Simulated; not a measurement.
A periodic model of amorphous Hf12Si12O48 on rock-salt TiN (001): The frame is taken from a snapshot of dynamics held at 1440 K (mean kinetic temperature of the stretch 1403 K), run with the CHGNet potential and a short-range wall. O and N atoms were pushed apart under 1.9 Å during the dynamics, to hinder bonds among them. The film was packed at a set density and make-up, and crystal atoms are held in the hot stages. The stretch lasted under a few ps.

```
CELL_PARAMETERS angstrom
      9.00904     0.00000     0.00000
      0.00000     9.00904     0.00000
      0.00000     0.00000    20.58620
ATOMIC_POSITIONS crystal
  N  0.15621 0.15710 0.01623
  N  0.16356 0.51008 0.00637
  N  0.21721 0.86335 0.01528
  N  0.52996 0.16720 0.00746
  N  0.51950 0.50078 0.00749
  N  0.53495 0.83513 0.02550
  N  0.84950 0.17059 0.01726
  N  0.83371 0.48343 0.98412
  N  0.84830 0.84584 0.01038
  N  0.00553 0.00102 0.11112
  N  0.99819 0.34659 0.11590
  N  0.02442 0.68856 0.11947
  N  0.35083 0.01936 0.10068
  N  0.33533 0.33133 0.11811
  N  0.34953 0.65765 0.11423
  N  0.64935 0.02695 0.11608
  N  0.66595 0.34935 0.11808
  N  0.69636 0.64754 0.10776
  N  0.17978 0.18418 0.22445
  N  0.20245 0.51613 0.21893
  N  0.20622 0.84603 0.21434
  N  0.53151 0.15806 0.22269
  N  0.53316 0.52079 0.22822
  N  0.52621 0.81511 0.21520
  N  0.86279 0.16424 0.22850
  N  0.84144 0.49180 0.21995
  N  0.85408 0.84472 0.22125
  N  0.03017 0.02017 0.34042
  N  0.01492 0.35127 0.32071
  N  0.00405 0.68951 0.31892
  N  0.36112 0.97316 0.31205
  N  0.34899 0.31434 0.33496
  N  0.37215 0.67912 0.31457
  N  0.68103 0.99642 0.32218
  N  0.67368 0.31912 0.33130
  N  0.67581 0.65521 0.32737
  Ti 0.00912 0.98528 0.00077
  Ti 0.01531 0.32086 0.01326
  Ti 0.00599 0.67507 0.01559
  Ti 0.37801 0.99450 0.00155
  Ti 0.33361 0.36188 0.01459
  Ti 0.38185 0.68592 0.00976
  Ti 0.69252 0.04904 0.01228
  Ti 0.68765 0.35487 0.00965
  Ti 0.68305 0.69222 0.00303
  Ti 0.16530 0.17320 0.10659
  Ti 0.17198 0.51704 0.12132
  Ti 0.20912 0.85802 0.11265
  Ti 0.51163 0.18053 0.09875
  Ti 0.51618 0.51748 0.11820
  Ti 0.53247 0.84655 0.12353
  Ti 0.85211 0.17427 0.11800
  Ti 0.85083 0.50019 0.11683
  Ti 0.85098 0.82545 0.12158
  Ti 0.03362 0.99231 0.21352
  Ti 0.01731 0.33103 0.23287
  Ti 0.00297 0.66136 0.22494
  Ti 0.35895 0.03076 0.21389
  Ti 0.36405 0.32720 0.22074
  Ti 0.33909 0.67530 0.22792
  Ti 0.70845 0.00290 0.21011
  Ti 0.70410 0.32387 0.21641
  Ti 0.68895 0.67182 0.22543
  Ti 0.19835 0.17449 0.32411
  Ti 0.17902 0.51213 0.31792
  Ti 0.17170 0.85179 0.32801
  Ti 0.50563 0.14907 0.31946
  Ti 0.49264 0.47654 0.32499
  Ti 0.51210 0.86391 0.35762
  Ti 0.82133 0.16309 0.32144
  Ti 0.82570 0.47755 0.33277
  Ti 0.82486 0.84196 0.33855
  Hf 0.27357 0.97750 0.47477
  Hf 0.43579 0.53965 0.58859
  Hf 0.01384 0.28780 0.78560
  Hf 0.68088 0.96296 0.78361
  Hf 0.38670 0.34460 0.45302
  Hf 0.66402 0.02033 0.48196
  Hf 0.88607 0.57260 0.73845
  Hf 0.79776 0.65979 0.48865
  Hf 0.79110 0.15761 0.67526
  Hf 0.70284 0.76435 0.63167
  Hf 0.09301 0.78650 0.60094
  Hf 0.00127 0.35301 0.43394
  Si 0.56701 0.29124 0.84973
  Si 0.42701 0.96662 0.61148
  Si 0.38746 0.81393 0.84021
  Si 0.26993 0.63293 0.45931
  Si 0.17146 0.07929 0.70822
  Si 0.48499 0.51600 0.92575
  Si 0.96370 0.12994 0.53032
  Si 0.58678 0.45057 0.71074
  Si 0.82432 0.51219 0.90328
  Si 0.89119 0.81563 0.87822
  Si 0.18574 0.03907 0.85065
  Si 0.24880 0.60759 0.72634
  O  0.90378 0.76412 0.79769
  O  0.28148 0.66017 0.53442
  O  0.23841 0.65119 0.65318
  O  0.47718 0.80463 0.64546
  O  0.67163 0.96102 0.68913
  O  0.73342 0.84587 0.54424
  O  0.20560 0.00041 0.77557
  O  0.04214 0.96694 0.53178
  O  0.93528 0.64552 0.92188
  O  0.31059 0.71536 0.78399
  O  0.28226 0.90551 0.56977
  O  0.86893 0.15661 0.45341
  O  0.06535 0.28257 0.52100
  O  0.75688 0.94429 0.88100
  O  0.55919 0.06026 0.57859
  O  0.41385 0.50183 0.69494
  O  0.24787 0.78507 0.41668
  O  0.60850 0.42231 0.78759
  O  0.94886 0.72288 0.66960
  O  0.19434 0.48538 0.41857
  O  0.44171 0.57005 0.43988
  O  0.71075 0.31516 0.89813
  O  0.54386 0.81091 0.80387
  O  0.34040 0.05536 0.67065
  O  0.38623 0.65233 0.89966
  O  0.42223 0.36318 0.88376
  O  0.12298 0.49254 0.74485
  O  0.85760 0.14042 0.76340
  O  0.68430 0.58909 0.69063
  O  0.33759 0.96125 0.87578
  O  0.83342 0.47973 0.42331
  O  0.65802 0.60829 0.91072
  O  0.88967 0.45737 0.82751
  O  0.78187 0.83610 0.42615
  O  0.56480 0.20796 0.45008
  O  0.03515 0.99380 0.67235
  O  0.15868 0.24812 0.71651
  O  0.28442 0.16790 0.42817
  O  0.65588 0.59169 0.56266
  O  0.56478 0.12865 0.81986
  O  0.04913 0.92111 0.89426
  O  0.47106 0.90138 0.44671
  O  0.89038 0.36761 0.70111
  O  0.40694 0.36130 0.54815
  O  0.15658 0.20891 0.85445
  O  0.62027 0.27643 0.66961
  O  0.97191 0.67617 0.54742
  O  0.84129 0.15029 0.58275
```

Method: PBE, scalar-relativistic without spin-orbit coupling (plane waves to 420 eV, PAW). Sampling: a 2×2×1 Γ-centred mesh; Fermi-Dirac width 0.1 eV; no spin polarisation.

Question: What static pressure (without the ions' kinetic part) does the frame have on this sampling and cutoff?

Answer: 56.5 kbar

Question: Give the DFT forces beside those of the CHGNet potential, and the mean absolute difference of the components.

Answer: 
```json
[
 {"atom": "N1", "Fx": "1.68", "Fy": "1.41", "Fz": "-2.88", "Fx CHGNet": "1.36", "Fy CHGNet": "1.03", "Fz CHGNet": "-2.02"},
 {"atom": "N2", "Fx": "0.95", "Fy": "-0.55", "Fz": "0.72", "Fx CHGNet": "0.78", "Fy CHGNet": "-0.39", "Fz CHGNet": "0.82"},
 {"atom": "N3", "Fx": "-2.21", "Fy": "-2.38", "Fz": "-1.63", "Fx CHGNet": "-1.78", "Fy CHGNet": "-2.00", "Fz CHGNet": "-0.91"},
 {"atom": "N4", "Fx": "-2.29", "Fy": "2.34", "Fz": "-2.36", "Fx CHGNet": "-2.47", "Fy CHGNet": "2.43", "Fz CHGNet": "-2.00"},
 {"atom": "N5", "Fx": "-0.23", "Fy": "0.35", "Fz": "-0.02", "Fx CHGNet": "-1.14", "Fy CHGNet": "0.42", "Fz CHGNet": "0.20"},
 {"atom": "N6", "Fx": "-0.78", "Fy": "1.55", "Fz": "-3.33", "Fx CHGNet": "-0.25", "Fy CHGNet": "0.93", "Fz CHGNet": "-1.75"},
 {"atom": "N7", "Fx": "1.47", "Fy": "1.41", "Fz": "-1.29", "Fx CHGNet": "1.58", "Fy CHGNet": "1.48", "Fz CHGNet": "-0.37"},
 {"atom": "N8", "Fx": "2.34", "Fy": "-0.70", "Fz": "2.76", "Fx CHGNet": "2.10", "Fy CHGNet": "-0.55", "Fz CHGNet": "2.92"},
 {"atom": "N9", "Fx": "-0.54", "Fy": "-0.21", "Fz": "-0.50", "Fx CHGNet": "-0.31", "Fy CHGNet": "-0.43", "Fz CHGNet": "0.38"},
 {"atom": "N10", "Fx": "1.15", "Fy": "0.03", "Fz": "0.51", "Fx CHGNet": "0.48", "Fy CHGNet": "0.02", "Fz CHGNet": "0.63"},
 {"atom": "N11", "Fx": "2.60", "Fy": "-1.36", "Fz": "-0.58", "Fx CHGNet": "1.80", "Fy CHGNet": "-1.08", "Fz CHGNet": "-0.48"},
 {"atom": "N12", "Fx": "-0.54", "Fy": "-1.43", "Fz": "-0.58", "Fx CHGNet": "-0.52", "Fy CHGNet": "-0.98", "Fz CHGNet": "-0.57"},
 {"atom": "N13", "Fx": "0.98", "Fy": "0.18", "Fz": "1.72", "Fx CHGNet": "0.42", "Fy CHGNet": "0.03", "Fz CHGNet": "1.70"},
 {"atom": "N14", "Fx": "0.86", "Fy": "1.40", "Fz": "-0.96", "Fx CHGNet": "0.39", "Fy CHGNet": "0.92", "Fz CHGNet": "-0.70"},
 {"atom": "N15", "Fx": "-0.02", "Fy": "2.31", "Fz": "-0.26", "Fx CHGNet": "0.07", "Fy CHGNet": "1.41", "Fz CHGNet": "-0.60"},
 {"atom": "N16", "Fx": "4.16", "Fy": "-0.79", "Fz": "-0.76", "Fx CHGNet": "3.59", "Fy CHGNet": "-0.88", "Fz CHGNet": "-0.35"},
 {"atom": "N17", "Fx": "1.60", "Fy": "-1.12", "Fz": "-1.10", "Fx CHGNet": "1.23", "Fy CHGNet": "-0.89", "Fz CHGNet": "-0.74"},
 {"atom": "N18", "Fx": "-1.33", "Fy": "3.04", "Fz": "0.59", "Fx CHGNet": "-0.88", "Fy CHGNet": "2.43", "Fz CHGNet": "0.20"},
 {"atom": "N19", "Fx": "1.00", "Fy": "-1.69", "Fz": "-0.90", "Fx CHGNet": "1.03", "Fy CHGNet": "-1.22", "Fz CHGNet": "-0.56"},
 {"atom": "N20", "Fx": "-2.55", "Fy": "-1.84", "Fz": "0.46", "Fx CHGNet": "-2.25", "Fy CHGNet": "-2.02", "Fz CHGNet": "0.41"},
 {"atom": "N21", "Fx": "-1.96", "Fy": "0.19", "Fz": "1.20", "Fx CHGNet": "-1.55", "Fy CHGNet": "0.57", "Fz CHGNet": "0.69"},
 {"atom": "N22", "Fx": "-0.10", "Fy": "1.58", "Fz": "-0.44", "Fx CHGNet": "-0.22", "Fy CHGNet": "1.23", "Fz CHGNet": "-0.23"},
 {"atom": "N23", "Fx": "-1.79", "Fy": "-2.90", "Fz": "-1.30", "Fx CHGNet": "-1.30", "Fy CHGNet": "-2.61", "Fz CHGNet": "-1.01"},
 {"atom": "N24", "Fx": "0.28", "Fy": "2.07", "Fz": "-0.07", "Fx CHGNet": "0.27", "Fy CHGNet": "1.76", "Fz CHGNet": "0.01"},
 {"atom": "N25", "Fx": "-0.08", "Fy": "-0.15", "Fz": "-1.48", "Fx CHGNet": "-0.10", "Fy CHGNet": "-0.35", "Fz CHGNet": "-1.29"},
 {"atom": "N26", "Fx": "1.32", "Fy": "1.11", "Fz": "0.49", "Fx CHGNet": "1.16", "Fy CHGNet": "0.92", "Fz CHGNet": "0.45"},
 {"atom": "N27", "Fx": "0.83", "Fy": "-1.15", "Fz": "0.56", "Fx CHGNet": "0.55", "Fy CHGNet": "-0.94", "Fz CHGNet": "0.30"},
 {"atom": "N28", "Fx": "-0.64", "Fy": "-1.42", "Fz": "-0.73", "Fx CHGNet": "-0.33", "Fy CHGNet": "-0.85", "Fz CHGNet": "-0.94"},
 {"atom": "N29", "Fx": "-0.35", "Fy": "-1.06", "Fz": "4.42", "Fx CHGNet": "0.13", "Fy CHGNet": "-0.82", "Fz CHGNet": "4.49"},
 {"atom": "N30", "Fx": "1.12", "Fy": "-0.83", "Fz": "1.48", "Fx CHGNet": "0.54", "Fy CHGNet": "-0.57", "Fz CHGNet": "0.59"},
 {"atom": "N31", "Fx": "-0.83", "Fy": "2.45", "Fz": "1.18", "Fx CHGNet": "-0.36", "Fy CHGNet": "1.78", "Fz CHGNet": "0.76"},
 {"atom": "N32", "Fx": "0.98", "Fy": "2.62", "Fz": "-1.06", "Fx CHGNet": "1.28", "Fy CHGNet": "2.48", "Fz CHGNet": "-0.96"},
 {"atom": "N33", "Fx": "-1.43", "Fy": "-0.98", "Fz": "2.17", "Fx CHGNet": "-0.87", "Fy CHGNet": "-0.82", "Fz CHGNet": "2.47"},
 {"atom": "N34", "Fx": "-1.28", "Fy": "0.21", "Fz": "0.74", "Fx CHGNet": "-0.81", "Fy CHGNet": "-0.15", "Fz CHGNet": "0.18"},
 {"atom": "N35", "Fx": "-0.48", "Fy": "0.68", "Fz": "-1.20", "Fx CHGNet": "-0.21", "Fy CHGNet": "0.43", "Fz CHGNet": "-1.14"},
 {"atom": "N36", "Fx": "0.71", "Fy": "1.10", "Fz": "-0.02", "Fx CHGNet": "0.85", "Fy CHGNet": "0.89", "Fz CHGNet": "-0.07"},
 {"atom": "Ti37", "Fx": "1.73", "Fy": "0.65", "Fz": "2.14", "Fx CHGNet": "0.86", "Fy CHGNet": "0.42", "Fz CHGNet": "0.72"},
 {"atom": "Ti38", "Fx": "-0.55", "Fy": "1.73", "Fz": "1.04", "Fx CHGNet": "-0.39", "Fy CHGNet": "1.23", "Fz CHGNet": "0.11"},
 {"atom": "Ti39", "Fx": "1.73", "Fy": "-1.12", "Fz": "0.86", "Fx CHGNet": "1.04", "Fy CHGNet": "-0.41", "Fz CHGNet": "0.53"},
 {"atom": "Ti40", "Fx": "-1.17", "Fy": "0.40", "Fz": "2.34", "Fx CHGNet": "-0.83", "Fy CHGNet": "0.46", "Fz CHGNet": "0.52"},
 {"atom": "Ti41", "Fx": "-1.54", "Fy": "-1.43", "Fz": "0.96", "Fx CHGNet": "-0.68", "Fy CHGNet": "-0.63", "Fz CHGNet": "0.53"},
 {"atom": "Ti42", "Fx": "-3.72", "Fy": "0.06", "Fz": "2.02", "Fx CHGNet": "-2.60", "Fy CHGNet": "0.09", "Fz CHGNet": "0.84"},
 {"atom": "Ti43", "Fx": "0.67", "Fy": "-6.14", "Fz": "0.64", "Fx CHGNet": "0.70", "Fy CHGNet": "-5.14", "Fz CHGNet": "-0.37"},
 {"atom": "Ti44", "Fx": "-1.29", "Fy": "-3.22", "Fz": "2.04", "Fx CHGNet": "-0.77", "Fy CHGNet": "-2.18", "Fz CHGNet": "0.75"},
 {"atom": "Ti45", "Fx": "0.66", "Fy": "-0.59", "Fz": "2.78", "Fx CHGNet": "0.96", "Fy CHGNet": "-0.40", "Fz CHGNet": "1.28"},
 {"atom": "Ti46", "Fx": "0.74", "Fy": "0.49", "Fz": "2.03", "Fx CHGNet": "0.61", "Fy CHGNet": "0.17", "Fz CHGNet": "1.96"},
 {"atom": "Ti47", "Fx": "0.49", "Fy": "-1.03", "Fz": "-0.95", "Fx CHGNet": "0.48", "Fy CHGNet": "-0.52", "Fz CHGNet": "-0.83"},
 {"atom": "Ti48", "Fx": "-1.40", "Fy": "-1.77", "Fz": "-0.54", "Fx CHGNet": "-1.04", "Fy CHGNet": "-1.27", "Fz CHGNet": "-0.04"},
 {"atom": "Ti49", "Fx": "-1.51", "Fy": "1.29", "Fz": "3.40", "Fx CHGNet": "-1.54", "Fy CHGNet": "1.58", "Fz CHGNet": "2.73"},
 {"atom": "Ti50", "Fx": "0.09", "Fy": "-1.34", "Fz": "-0.28", "Fx CHGNet": "-0.22", "Fy CHGNet": "-0.75", "Fz CHGNet": "0.38"},
 {"atom": "Ti51", "Fx": "-1.14", "Fy": "-1.34", "Fz": "-1.42", "Fx CHGNet": "-1.16", "Fy CHGNet": "-1.17", "Fz CHGNet": "-0.88"},
 {"atom": "Ti52", "Fx": "-0.93", "Fy": "-0.20", "Fz": "0.22", "Fx CHGNet": "-0.46", "Fy CHGNet": "-0.13", "Fz CHGNet": "0.22"},
 {"atom": "Ti53", "Fx": "-0.63", "Fy": "0.17", "Fz": "0.48", "Fx CHGNet": "-0.09", "Fy CHGNet": "0.35", "Fz CHGNet": "0.52"},
 {"atom": "Ti54", "Fx": "0.46", "Fy": "0.75", "Fz": "-1.86", "Fx CHGNet": "0.33", "Fy CHGNet": "0.40", "Fz CHGNet": "-1.27"},
 {"atom": "Ti55", "Fx": "-0.93", "Fy": "1.30", "Fz": "0.45", "Fx CHGNet": "-0.31", "Fy CHGNet": "0.67", "Fz CHGNet": "0.62"},
 {"atom": "Ti56", "Fx": "0.33", "Fy": "0.92", "Fz": "-3.50", "Fx CHGNet": "0.14", "Fy CHGNet": "0.59", "Fz CHGNet": "-3.82"},
 {"atom": "Ti57", "Fx": "0.49", "Fy": "0.97", "Fz": "-1.55", "Fx CHGNet": "0.46", "Fy CHGNet": "0.51", "Fz CHGNet": "-0.43"},
 {"atom": "Ti58", "Fx": "-1.53", "Fy": "-2.45", "Fz": "0.69", "Fx CHGNet": "-0.78", "Fy CHGNet": "-1.70", "Fz CHGNet": "-0.34"},
 {"atom": "Ti59", "Fx": "-0.71", "Fy": "1.50", "Fz": "-0.36", "Fx CHGNet": "-0.34", "Fy CHGNet": "0.94", "Fz CHGNet": "-0.44"},
 {"atom": "Ti60", "Fx": "2.61", "Fy": "1.14", "Fz": "-2.07", "Fx CHGNet": "2.24", "Fy CHGNet": "1.11", "Fz CHGNet": "-1.94"},
 {"atom": "Ti61", "Fx": "-2.22", "Fy": "-0.38", "Fz": "2.02", "Fx CHGNet": "-1.67", "Fy CHGNet": "-0.05", "Fz CHGNet": "1.54"},
 {"atom": "Ti62", "Fx": "-3.10", "Fy": "1.11", "Fz": "0.52", "Fx CHGNet": "-1.97", "Fy CHGNet": "0.62", "Fz CHGNet": "0.46"},
 {"atom": "Ti63", "Fx": "-0.41", "Fy": "-0.18", "Fz": "0.79", "Fx CHGNet": "-0.16", "Fy CHGNet": "-0.26", "Fz CHGNet": "0.84"},
 {"atom": "Ti64", "Fx": "-1.89", "Fy": "-1.63", "Fz": "-0.43", "Fx CHGNet": "-1.76", "Fy CHGNet": "-1.77", "Fz CHGNet": "-0.14"},
 {"atom": "Ti65", "Fx": "0.12", "Fy": "0.20", "Fz": "-0.23", "Fx CHGNet": "0.43", "Fy CHGNet": "0.60", "Fz CHGNet": "-0.26"},
 {"atom": "Ti66", "Fx": "-0.06", "Fy": "-0.50", "Fz": "-1.54", "Fx CHGNet": "-0.19", "Fy CHGNet": "-0.20", "Fz CHGNet": "-0.95"},
 {"atom": "Ti67", "Fx": "2.09", "Fy": "1.03", "Fz": "0.04", "Fx CHGNet": "1.10", "Fy CHGNet": "0.62", "Fz CHGNet": "0.44"},
 {"atom": "Ti68", "Fx": "3.01", "Fy": "3.04", "Fz": "-1.08", "Fx CHGNet": "1.65", "Fy CHGNet": "2.21", "Fz CHGNet": "-0.38"},
 {"atom": "Ti69", "Fx": "0.28", "Fy": "-3.03", "Fz": "-2.68", "Fx CHGNet": "0.14", "Fy CHGNet": "-2.36", "Fz CHGNet": "-1.94"},
 {"atom": "Ti70", "Fx": "2.98", "Fy": "-0.35", "Fz": "1.23", "Fx CHGNet": "1.80", "Fy CHGNet": "-0.29", "Fz CHGNet": "1.03"},
 {"atom": "Ti71", "Fx": "-0.67", "Fy": "1.90", "Fz": "-3.19", "Fx CHGNet": "-0.92", "Fy CHGNet": "1.87", "Fz CHGNet": "-2.92"},
 {"atom": "Ti72", "Fx": "2.22", "Fy": "-1.88", "Fz": "-2.72", "Fx CHGNet": "1.24", "Fy CHGNet": "-1.23", "Fz CHGNet": "-1.82"},
 {"atom": "Hf73", "Fx": "-1.34", "Fy": "-0.54", "Fz": "-0.38", "Fx CHGNet": "-1.39", "Fy CHGNet": "-0.50", "Fz CHGNet": "0.45"},
 {"atom": "Hf74", "Fx": "-0.51", "Fy": "2.92", "Fz": "1.46", "Fx CHGNet": "-0.60", "Fy CHGNet": "2.55", "Fz CHGNet": "1.95"},
 {"atom": "Hf75", "Fx": "-0.07", "Fy": "1.23", "Fz": "-0.33", "Fx CHGNet": "0.06", "Fy CHGNet": "0.90", "Fz CHGNet": "-0.95"},
 {"atom": "Hf76", "Fx": "1.78", "Fy": "1.22", "Fz": "3.35", "Fx CHGNet": "1.52", "Fy CHGNet": "0.73", "Fz CHGNet": "2.11"},
 {"atom": "Hf77", "Fx": "3.43", "Fy": "-0.95", "Fz": "-0.45", "Fx CHGNet": "2.57", "Fy CHGNet": "-0.37", "Fz CHGNet": "-0.38"},
 {"atom": "Hf78", "Fx": "-0.19", "Fy": "1.17", "Fz": "0.43", "Fx CHGNet": "-0.49", "Fy CHGNet": "1.24", "Fz CHGNet": "0.76"},
 {"atom": "Hf79", "Fx": "2.38", "Fy": "1.10", "Fz": "-0.53", "Fx CHGNet": "2.31", "Fy CHGNet": "0.31", "Fz CHGNet": "-0.42"},
 {"atom": "Hf80", "Fx": "-0.06", "Fy": "0.41", "Fz": "0.02", "Fx CHGNet": "0.00", "Fy CHGNet": "0.74", "Fz CHGNet": "0.90"},
 {"atom": "Hf81", "Fx": "1.23", "Fy": "0.77", "Fz": "-3.23", "Fx CHGNet": "0.86", "Fy CHGNet": "0.45", "Fz CHGNet": "-2.09"},
 {"atom": "Hf82", "Fx": "0.04", "Fy": "2.68", "Fz": "-0.51", "Fx CHGNet": "-0.19", "Fy CHGNet": "2.72", "Fz CHGNet": "-0.06"},
 {"atom": "Hf83", "Fx": "1.07", "Fy": "2.60", "Fz": "2.25", "Fx CHGNet": "1.38", "Fy CHGNet": "2.12", "Fz CHGNet": "2.38"},
 {"atom": "Hf84", "Fx": "1.13", "Fy": "-2.28", "Fz": "-2.20", "Fx CHGNet": "0.76", "Fy CHGNet": "-1.64", "Fz CHGNet": "-0.69"},
 {"atom": "Si85", "Fx": "2.80", "Fy": "0.89", "Fz": "-1.72", "Fx CHGNet": "2.22", "Fy CHGNet": "0.97", "Fz CHGNet": "-2.07"},
 {"atom": "Si86", "Fx": "-0.72", "Fy": "0.09", "Fz": "2.90", "Fx CHGNet": "-0.77", "Fy CHGNet": "0.10", "Fz CHGNet": "3.36"},
 {"atom": "Si87", "Fx": "1.45", "Fy": "-5.78", "Fz": "-0.13", "Fx CHGNet": "1.29", "Fy CHGNet": "-5.27", "Fz CHGNet": "-0.66"},
 {"atom": "Si88", "Fx": "2.13", "Fy": "-0.39", "Fz": "-4.19", "Fx CHGNet": "1.75", "Fy CHGNet": "-0.28", "Fz CHGNet": "-3.33"},
 {"atom": "Si89", "Fx": "2.56", "Fy": "-3.46", "Fz": "-4.95", "Fx CHGNet": "2.45", "Fy CHGNet": "-3.07", "Fz CHGNet": "-4.47"},
 {"atom": "Si90", "Fx": "1.42", "Fy": "0.17", "Fz": "-1.72", "Fx CHGNet": "0.75", "Fy CHGNet": "-0.41", "Fz CHGNet": "-1.24"},
 {"atom": "Si91", "Fx": "1.06", "Fy": "0.82", "Fz": "-2.67", "Fx CHGNet": "0.53", "Fy CHGNet": "0.32", "Fz CHGNet": "-1.99"},
 {"atom": "Si92", "Fx": "-1.86", "Fy": "-5.80", "Fz": "0.86", "Fx CHGNet": "-1.89", "Fy CHGNet": "-5.50", "Fz CHGNet": "0.19"},
 {"atom": "Si93", "Fx": "-2.22", "Fy": "-3.23", "Fz": "-1.27", "Fx CHGNet": "-1.99", "Fy CHGNet": "-2.83", "Fz CHGNet": "-1.96"},
 {"atom": "Si94", "Fx": "1.77", "Fy": "1.00", "Fz": "-0.86", "Fx CHGNet": "1.24", "Fy CHGNet": "1.00", "Fz CHGNet": "-1.46"},
 {"atom": "Si95", "Fx": "-2.68", "Fy": "-2.34", "Fz": "1.15", "Fx CHGNet": "-2.43", "Fy CHGNet": "-1.83", "Fz CHGNet": "0.60"},
 {"atom": "Si96", "Fx": "2.48", "Fy": "-1.27", "Fz": "1.22", "Fx CHGNet": "2.10", "Fy CHGNet": "-1.20", "Fz CHGNet": "1.29"},
 {"atom": "O97", "Fx": "-1.59", "Fy": "0.68", "Fz": "1.92", "Fx CHGNet": "-1.13", "Fy CHGNet": "0.45", "Fz CHGNet": "1.98"},
 {"atom": "O98", "Fx": "-0.72", "Fy": "-0.99", "Fz": "1.16", "Fx CHGNet": "-0.55", "Fy CHGNet": "-1.00", "Fz CHGNet": "1.10"},
 {"atom": "O99", "Fx": "-1.34", "Fy": "1.48", "Fz": "-2.33", "Fx CHGNet": "-1.35", "Fy CHGNet": "1.58", "Fz CHGNet": "-2.62"},
 {"atom": "O100", "Fx": "1.70", "Fy": "-1.13", "Fz": "-1.69", "Fx CHGNet": "1.77", "Fy CHGNet": "-1.30", "Fz CHGNet": "-1.79"},
 {"atom": "O101", "Fx": "1.83", "Fy": "-0.23", "Fz": "-0.41", "Fx CHGNet": "1.82", "Fy CHGNet": "-0.38", "Fz CHGNet": "-0.27"},
 {"atom": "O102", "Fx": "0.17", "Fy": "0.72", "Fz": "-0.25", "Fx CHGNet": "0.14", "Fy CHGNet": "0.80", "Fz CHGNet": "-0.50"},
 {"atom": "O103", "Fx": "-0.33", "Fy": "-1.68", "Fz": "1.48", "Fx CHGNet": "-0.31", "Fy CHGNet": "-1.75", "Fz CHGNet": "1.33"},
 {"atom": "O104", "Fx": "0.33", "Fy": "0.84", "Fz": "-1.31", "Fx CHGNet": "0.45", "Fy CHGNet": "0.77", "Fz CHGNet": "-1.32"},
 {"atom": "O105", "Fx": "1.81", "Fy": "6.01", "Fz": "-4.43", "Fx CHGNet": "1.58", "Fy CHGNet": "4.67", "Fz CHGNet": "-3.02"},
 {"atom": "O106", "Fx": "-2.55", "Fy": "-0.80", "Fz": "-1.29", "Fx CHGNet": "-2.76", "Fy CHGNet": "-0.73", "Fz CHGNet": "-1.05"},
 {"atom": "O107", "Fx": "1.72", "Fy": "1.97", "Fz": "-0.98", "Fx CHGNet": "1.05", "Fy CHGNet": "1.61", "Fz CHGNet": "-1.47"},
 {"atom": "O108", "Fx": "0.09", "Fy": "-1.07", "Fz": "1.84", "Fx CHGNet": "0.20", "Fy CHGNet": "-0.83", "Fz CHGNet": "1.31"},
 {"atom": "O109", "Fx": "0.53", "Fy": "-0.98", "Fz": "1.13", "Fx CHGNet": "0.61", "Fy CHGNet": "-0.41", "Fz CHGNet": "0.58"},
 {"atom": "O110", "Fx": "1.34", "Fy": "-1.80", "Fz": "0.03", "Fx CHGNet": "1.21", "Fy CHGNet": "-1.59", "Fz CHGNet": "0.65"},
 {"atom": "O111", "Fx": "-0.95", "Fy": "-0.65", "Fz": "-1.95", "Fx CHGNet": "-0.53", "Fy CHGNet": "-0.77", "Fz CHGNet": "-2.24"},
 {"atom": "O112", "Fx": "0.77", "Fy": "-0.70", "Fz": "0.12", "Fx CHGNet": "1.04", "Fy CHGNet": "-0.72", "Fz CHGNet": "-0.02"},
 {"atom": "O113", "Fx": "-2.33", "Fy": "0.22", "Fz": "1.96", "Fx CHGNet": "-1.92", "Fy CHGNet": "0.30", "Fz CHGNet": "1.15"},
 {"atom": "O114", "Fx": "-0.60", "Fy": "-0.84", "Fz": "0.90", "Fx CHGNet": "-0.31", "Fy CHGNet": "-0.87", "Fz CHGNet": "1.08"},
 {"atom": "O115", "Fx": "-2.22", "Fy": "-0.79", "Fz": "0.54", "Fx CHGNet": "-2.24", "Fy CHGNet": "-0.99", "Fz CHGNet": "0.27"},
 {"atom": "O116", "Fx": "-1.33", "Fy": "1.19", "Fz": "2.73", "Fx CHGNet": "-1.23", "Fy CHGNet": "0.69", "Fz CHGNet": "1.73"},
 {"atom": "O117", "Fx": "0.39", "Fy": "-0.49", "Fz": "0.58", "Fx CHGNet": "0.31", "Fy CHGNet": "-0.30", "Fz CHGNet": "0.22"},
 {"atom": "O118", "Fx": "-0.24", "Fy": "1.01", "Fz": "0.53", "Fx CHGNet": "0.07", "Fy CHGNet": "0.94", "Fz CHGNet": "0.80"},
 {"atom": "O119", "Fx": "-0.09", "Fy": "-0.25", "Fz": "0.73", "Fx CHGNet": "0.49", "Fy CHGNet": "0.08", "Fz CHGNet": "0.69"},
 {"atom": "O120", "Fx": "-0.68", "Fy": "0.07", "Fz": "0.06", "Fx CHGNet": "-0.81", "Fy CHGNet": "0.13", "Fz CHGNet": "-0.28"},
 {"atom": "O121", "Fx": "-1.22", "Fy": "3.54", "Fz": "-0.81", "Fx CHGNet": "-0.91", "Fy CHGNet": "2.68", "Fz CHGNet": "-0.31"},
 {"atom": "O122", "Fx": "-0.09", "Fy": "1.18", "Fz": "1.03", "Fx CHGNet": "-0.15", "Fy CHGNet": "1.09", "Fz CHGNet": "1.21"},
 {"atom": "O123", "Fx": "-1.18", "Fy": "1.60", "Fz": "1.55", "Fx CHGNet": "-1.09", "Fy CHGNet": "2.02", "Fz CHGNet": "1.75"},
 {"atom": "O124", "Fx": "0.51", "Fy": "-1.79", "Fz": "3.60", "Fx CHGNet": "0.23", "Fy CHGNet": "-1.76", "Fz CHGNet": "3.20"},
 {"atom": "O125", "Fx": "0.47", "Fy": "-0.03", "Fz": "0.78", "Fx CHGNet": "0.56", "Fy CHGNet": "0.17", "Fz CHGNet": "0.35"},
 {"atom": "O126", "Fx": "0.57", "Fy": "0.41", "Fz": "2.16", "Fx CHGNet": "0.49", "Fy CHGNet": "0.49", "Fz CHGNet": "2.32"},
 {"atom": "O127", "Fx": "-1.36", "Fy": "2.34", "Fz": "2.99", "Fx CHGNet": "-0.90", "Fy CHGNet": "1.25", "Fz CHGNet": "2.15"},
 {"atom": "O128", "Fx": "-0.16", "Fy": "-0.58", "Fz": "-2.34", "Fx CHGNet": "-0.40", "Fy CHGNet": "-0.47", "Fz CHGNet": "-1.41"},
 {"atom": "O129", "Fx": "0.15", "Fy": "0.86", "Fz": "1.82", "Fx CHGNet": "0.12", "Fy CHGNet": "1.00", "Fz CHGNet": "1.97"},
 {"atom": "O130", "Fx": "-0.35", "Fy": "0.09", "Fz": "2.15", "Fx CHGNet": "-0.27", "Fy CHGNet": "0.13", "Fz CHGNet": "1.44"},
 {"atom": "O131", "Fx": "-0.39", "Fy": "-0.08", "Fz": "0.11", "Fx CHGNet": "-0.03", "Fy CHGNet": "-0.41", "Fz CHGNet": "-0.08"},
 {"atom": "O132", "Fx": "0.48", "Fy": "0.18", "Fz": "-0.89", "Fx CHGNet": "0.28", "Fy CHGNet": "0.18", "Fz CHGNet": "-1.00"},
 {"atom": "O133", "Fx": "-0.35", "Fy": "1.60", "Fz": "0.32", "Fx CHGNet": "-0.28", "Fy CHGNet": "1.49", "Fz CHGNet": "0.32"},
 {"atom": "O134", "Fx": "-2.85", "Fy": "-2.32", "Fz": "0.95", "Fx CHGNet": "-2.50", "Fy CHGNet": "-2.19", "Fz CHGNet": "0.31"},
 {"atom": "O135", "Fx": "-1.46", "Fy": "-0.95", "Fz": "0.09", "Fx CHGNet": "-0.97", "Fy CHGNet": "-0.93", "Fz CHGNet": "0.08"},
 {"atom": "O136", "Fx": "-0.91", "Fy": "0.07", "Fz": "-0.54", "Fx CHGNet": "-0.83", "Fy CHGNet": "0.30", "Fz CHGNet": "-0.40"},
 {"atom": "O137", "Fx": "0.79", "Fy": "1.29", "Fz": "-1.05", "Fx CHGNet": "0.92", "Fy CHGNet": "0.87", "Fz CHGNet": "-0.70"},
 {"atom": "O138", "Fx": "1.91", "Fy": "1.10", "Fz": "1.32", "Fx CHGNet": "1.91", "Fy CHGNet": "0.79", "Fz CHGNet": "0.99"},
 {"atom": "O139", "Fx": "-0.27", "Fy": "0.47", "Fz": "0.07", "Fx CHGNet": "-0.39", "Fy CHGNet": "1.09", "Fz CHGNet": "-0.01"},
 {"atom": "O140", "Fx": "-0.70", "Fy": "-1.13", "Fz": "0.01", "Fx CHGNet": "-0.65", "Fy CHGNet": "-0.87", "Fz CHGNet": "0.00"},
 {"atom": "O141", "Fx": "-0.85", "Fy": "1.23", "Fz": "1.17", "Fx CHGNet": "-0.56", "Fy CHGNet": "1.15", "Fz CHGNet": "1.28"},
 {"atom": "O142", "Fx": "-2.77", "Fy": "4.92", "Fz": "1.44", "Fx CHGNet": "-2.44", "Fy CHGNet": "4.80", "Fz CHGNet": "1.57"},
 {"atom": "O143", "Fx": "-1.86", "Fy": "-2.32", "Fz": "-3.26", "Fx CHGNet": "-1.74", "Fy CHGNet": "-2.14", "Fz CHGNet": "-2.88"},
 {"atom": "O144", "Fx": "-0.83", "Fy": "-0.04", "Fz": "-0.08", "Fx CHGNet": "-0.57", "Fy CHGNet": "0.04", "Fz CHGNet": "-0.39"}
]
```
(forces in eV/Å)
Mean absolute difference 0.355 eV/Å against an r.m.s. DFT component of 1.67 eV/Å.
